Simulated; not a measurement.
A periodic model of amorphous Ta36Si16N48: The frame is taken from the quench, at a set temperature of 300 K (mean kinetic temperature of the stretch 321 K), run with the CHGNet potential and a short-range wall. N atoms were pushed apart under 1.9 Å during the dynamics, to hinder bonds among them. The volume is set by the preparation, not predicted. It is a model cell: composition and starting density were chosen by hand, and all elements were melted together. Formal charges leave 100 electrons over. Levels lie close to the Fermi energy in this frame, and no moments were tried. The stretch lasted under a few ps.

```
CELL_PARAMETERS angstrom
     10.52185     0.00000     0.00000
      0.00000    10.52185     0.00000
      0.00000     0.00000    10.52185
ATOMIC_POSITIONS crystal
  Ta 0.88538 0.29696 0.31369
  Ta 0.68386 0.80539 0.98667
  Ta 0.71126 0.01648 0.23993
  Ta 0.14594 0.50295 0.88404
  Ta 0.12158 0.30359 0.58027
  Ta 0.24384 0.00594 0.73541
  Ta 0.95444 0.57190 0.67907
  Ta 0.40436 0.13478 0.22866
  Ta 0.74216 0.82581 0.57720
  Ta 0.41423 0.76722 0.97376
  Ta 0.01735 0.05650 0.26284
  Ta 0.60782 0.38597 0.23188
  Ta 0.46839 0.49124 0.94175
  Ta 0.89465 0.80775 0.15921
  Ta 0.92274 0.23345 0.03511
  Ta 0.39965 0.55433 0.21719
  Ta 0.18327 0.75739 0.18045
  Ta 0.39897 0.34487 0.42394
  Ta 0.22235 0.02612 0.44156
  Ta 0.91358 0.31079 0.76657
  Ta 0.06512 0.77855 0.47693
  Ta 0.98877 0.53708 0.12416
  Ta 0.85574 0.61185 0.37899
  Ta 0.76227 0.46399 0.98494
  Ta 0.19553 0.32732 0.20526
  Ta 0.21442 0.03946 0.04249
  Ta 0.16413 0.53531 0.38626
  Ta 0.65338 0.52562 0.74653
  Ta 0.60362 0.17965 0.00907
  Ta 0.44307 0.68300 0.71820
  Ta 0.76462 0.05936 0.85615
  Ta 0.95667 0.00892 0.60820
  Ta 0.56735 0.63402 0.46729
  Ta 0.37209 0.22079 0.87509
  Ta 0.52057 0.94507 0.44982
  Ta 0.53130 0.96287 0.72921
  Si 0.45458 0.82761 0.22691
  Si 0.14469 0.25613 0.95657
  Si 0.69533 0.78722 0.34540
  Si 0.88015 0.90035 0.38710
  Si 0.63160 0.20551 0.40536
  Si 0.67501 0.62055 0.20011
  Si 0.31655 0.51590 0.59338
  Si 0.33218 0.72888 0.38381
  Si 0.83700 0.77420 0.79636
  Si 0.05310 0.80364 0.92530
  Si 0.40094 0.16186 0.58469
  Si 0.19570 0.67680 0.66710
  Si 0.59285 0.26962 0.71630
  Si 0.73515 0.05125 0.51799
  Si 0.00716 0.08481 0.86614
  Si 0.78391 0.40686 0.54503
  N  0.89217 0.85609 0.94038
  N  0.33976 0.87478 0.11047
  N  0.73709 0.34184 0.69049
  N  0.01619 0.59383 0.50696
  N  0.38040 0.85264 0.80069
  N  0.38498 0.99160 0.58793
  N  0.56792 0.65551 0.88660
  N  0.37804 0.14552 0.41546
  N  0.19893 0.54025 0.19488
  N  0.93767 0.32915 0.53061
  N  0.07031 0.41679 0.73358
  N  0.95695 0.43034 0.96515
  N  0.67505 0.00010 0.03019
  N  0.28354 0.21546 0.68676
  N  0.05144 0.91888 0.13405
  N  0.69189 0.87503 0.79489
  N  0.01238 0.67927 0.28365
  N  0.31374 0.61737 0.90197
  N  0.53203 0.25716 0.55730
  N  0.20537 0.33659 0.41006
  N  0.80514 0.61229 0.83241
  N  0.28038 0.37047 0.98293
  N  0.50314 0.49019 0.37450
  N  0.06952 0.69421 0.03934
  N  0.59398 0.37762 0.04237
  N  0.21026 0.10242 0.23849
  N  0.41125 0.11545 0.03490
  N  0.53263 0.78878 0.58452
  N  0.57231 0.13817 0.81771
  N  0.51487 0.96806 0.26011
  N  0.13852 0.92644 0.59111
  N  0.38915 0.34942 0.21671
  N  0.91463 0.79623 0.65697
  N  0.81870 0.37921 0.15071
  N  0.08751 0.67568 0.80597
  N  0.05900 0.13720 0.45801
  N  0.55385 0.73349 0.11939
  N  0.02421 0.42093 0.28441
  N  0.75887 0.57369 0.56160
  N  0.85604 0.13123 0.20318
  N  0.77335 0.25737 0.91914
  N  0.19876 0.84710 0.35138
  N  0.49818 0.38106 0.79145
  N  0.60058 0.18643 0.23503
  N  0.71626 0.34762 0.41021
  N  0.79844 0.64842 0.08013
  N  0.13601 0.94283 0.88908
  N  0.03071 0.15060 0.71756
```

All values below come from PBE, scalar-relativistic without spin-orbit coupling (plane waves to 420 eV, PAW). Sampling: one k-point at (1/4, 1/4, 1/4); Fermi-Dirac width 0.1 eV; no spin polarisation. One k-point is coarse where levels lie close to the Fermi energy, as here: forces can move by some tenths of an eV/Å on a denser mesh.

### Question
What static pressure (without the ions' kinetic part) does the frame have on this sampling and cutoff?

### Answer
8.42 GPa

### Question
Which atoms bear the largest forces, and how large is the r.m.s. force component?

### Answer
Ta18 (3.50 eV/Å along [-0.59, 0.80, -0.02]), Ta29 (2.82 eV/Å along [-0.43, 0.45, 0.78]), N100 (2.78 eV/Å along [0.78, 0.44, -0.45]), Ta15 (2.72 eV/Å along [0.53, 0.11, 0.84]), Si37 (2.70 eV/Å along [-0.17, -0.80, -0.58]), N62 (2.61 eV/Å along [-0.75, 0.59, 0.30]), Ta20 (2.60 eV/Å along [-0.67, -0.33, 0.67]), Ta22 (2.59 eV/Å along [0.13, -0.30, 0.94]). The r.m.s. component is 1.00 eV/Å.
